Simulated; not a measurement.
AlAs under load (space group F-43m), r2SCAN with spin-orbit coupling, rigid bands. Condition of this run: hydrostatic pressure 5 GPa (the target of the relaxation). Band gap 1.62 eV, N_c = 1.63e19 cm⁻³ and N_v = 2.37e19 cm⁻³ at 300 K, conductivity masses of 0.318 mₑ (electrons) and 0.579 mₑ (holes). Take k_BT = 0.02585 eV.

Question: Find the intrinsic carrier density and the intrinsic Fermi level.

Answer: n_i = √(N_c N_v) exp(−E_g/2k_BT) = 1.97e19 × exp(−31.33) = 4.9e5 cm⁻³. The level lies (k_BT/2) ln(N_v/N_c) = 5 meV from mid-gap (positive towards the conduction band). Each 0.1 eV added to the gap lowers n_i by a factor of 6.9.

Question: What built-in voltage has an abrupt junction with N_A = 1e17 and N_D = 1e17 cm⁻³, all dopants ionised?

Answer: V_bi = E_g/e − (k_BT/e) ln(N_c N_v/(N_A N_D)) = 1.62 − 0.02585 × 10.56 = 1.35 V, for the computed gap.

Question: What thermal injection velocity √(2k_BT/πm) limits a ballistic channel?

Answer: 9.54e6 cm/s for electrons and 7.07e6 cm/s for holes, a ratio of √(m_h/m_e) = 1.35, for dilute carriers.

Rigid bands with the computed gap; masses take one relaxation time for all states.
